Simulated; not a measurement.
Start from layered Ge2Sb2Te5 in the Kooi stacking (Te–Sb–Te–Ge–Te–Ge–Te–Sb–Te blocks; space group P-3m1, No. 164; a = 4.294 Å, c = 17.636 Å). Axes: x lies along a and z along c of the hexagonal cell.

(Cell as relaxed with PBE.)

Levels (PAW, earlier PAW set): PBE (420 eV, scalar-relativistic without spin-orbit coupling); PBEsol (420 eV, without spin-orbit coupling).

Each level relaxes its own structure. Neither has a dispersion correction, so the weakly bonded Te–Te gaps between the blocks, and with them the out-of-plane response, depend strongly on the functional.

| base | PBE | PBEsol |
|---|---|---|
| volume per atom | 31.28 Å³ | 28.96 Å³ |
| lattice parameter a | 429.4 pm | 422.4 pm |
| band gap | 0.53 eV | 0.14 eV |

Perturbation: tensile biaxial strain of 2.15 % in the plane normal to [001], as in epitaxy on a mismatched substrate; the out-of-plane cell vector and the atoms relax.

```json
[
 {"quantity": "shift of the gap caused by the change", "PBE": "-0.10 eV", "PBEsol": "(withheld)"},
 {"quantity": "ratio −ε⊥/ε∥", "PBE": "1.19", "PBEsol": "(withheld)"}
]
```

### Question
Predict the PBEsol column.

### Answer

- shift of the gap caused by the change, PBEsol: +0.01 eV
- ratio −ε⊥/ε∥, PBEsol: 0.97

PBE's shift of the gap caused by the change lies 0.11 eV below PBEsol's; PBE's ratio −ε⊥/ε∥ lies 0.214 above PBEsol's. Neither level is exact; PBEsol is the comparison here, not a measurement.

With Sb and Te present, leaving out spin-orbit coupling can change the band edges. Stability against distortions was not tested. A zero or small gap of Ge2Sb2Te5 can be the functional's error rather than a property of the material.
